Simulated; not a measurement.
Start from BaTiO3 (space group P4mm, No. 99; a = 3.985 Å, c = 4.201 Å). Axes: x, y, z lie along a, b, c of the conventional cell.

Method: PBE/PAW, scalar-relativistic without spin-orbit coupling.

Strains are applied to the cell and any free atomic positions relax.

One change was made to it. Results:

The smallest direct gap increases by 0.37 eV (2.39 eV → 2.76 eV); the band gap goes up by 0.274 eV to 2.12 eV; the energy grows by 3.7 meV/atom.

Name the change that was made.
A) uniaxial strain ε_yy = −2.96 %
B) strain tensor (xx, yy, zz, yz, xz, xy) = (+0.23, −0.63, +1.02, +1.33, +0.32, −1.00) %
C) isotropic strain −2.34 %

B, strain tensor (xx, yy, zz, yz, xz, xy) = (+0.23, −0.63, +1.02, +1.33, +0.32, −1.00) %. For comparison, the band gap in the other runs: isotropic strain −2.34 % gives 1.93 eV; uniaxial strain ε_yy = −2.96 % gives 1.90 eV.

No phonon test of stability was made. The final runs are not spin-polarised.
